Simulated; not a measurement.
Take KTaO3 in the cubic perovskite structure (space group Pm-3m, No. 221; a = 3.9901 Å) as the base. Axes: x, y, z lie along the cube axes.

Level of theory: r2SCAN/PAW, no spin-orbit coupling.

Before the change:

- Band gap: 2.63 eV

One thing is altered: compressive biaxial strain of 4.49 % in the plane normal to [111], as in epitaxy on a mismatched substrate; the out-of-plane cell vector relaxes, while symmetry (R-3m) holds the atoms at their ideal fractional positions, so polar shifts and octahedral tilts are excluded.

**Question.** Predict the new band gap, out-of-plane strain and energy relative to the base.

**Answer.** The band gap decreases by 0.08 eV to 2.55 eV; the out-of-plane strain is +3.84 %; the energy increases by 65 meV/atom.

With Ta present, leaving out spin-orbit coupling can change the band edges. No phonon test of stability was made.
